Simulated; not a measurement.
AlSb under load (space group F-43m), r2SCAN with spin-orbit coupling, rigid bands. Condition of this run: hydrostatic pressure 10 GPa (the target of the relaxation). The zinc-blende structure is kept, though real AlSb turns into a denser phase near such pressures. Band gap 1.06 eV, N_c = 3.15e19 cm⁻³ and N_v = 1.20e19 cm⁻³ at 300 K, conductivity masses of 0.344 mₑ (electrons) and 0.360 mₑ (holes). Take k_BT = 0.02585 eV.

Problem. What built-in voltage has an abrupt junction with N_A = 1e17 and N_D = 1e17 cm⁻³, all dopants ionised?

Solution. V_bi = E_g/e − (k_BT/e) ln(N_c N_v/(N_A N_D)) = 1.06 − 0.02585 × 10.54 = 0.79 V, for the computed gap.

Problem. What thermal injection velocity √(2k_BT/πm) limits a ballistic channel?

Solution. 9.17e6 cm/s for electrons and 8.97e6 cm/s for holes, a ratio of √(m_h/m_e) = 1.02, for dilute carriers.

Problem. A film of it is 3 nm thick. Estimate the confinement energies in an infinite well.

Solution. ħ²π²/(2m t²) = 0.376 eV·nm²/(m/mₑ × t²) gives 121 meV for electrons and 116 meV for holes, so the gap would widen to about 1.30 eV. Finite barriers and nonparabolic bands lower this, and with several valleys or bands the heaviest mass along the normal sets the lowest level, not this average.

Rigid bands with the computed gap; masses take one relaxation time for all states.
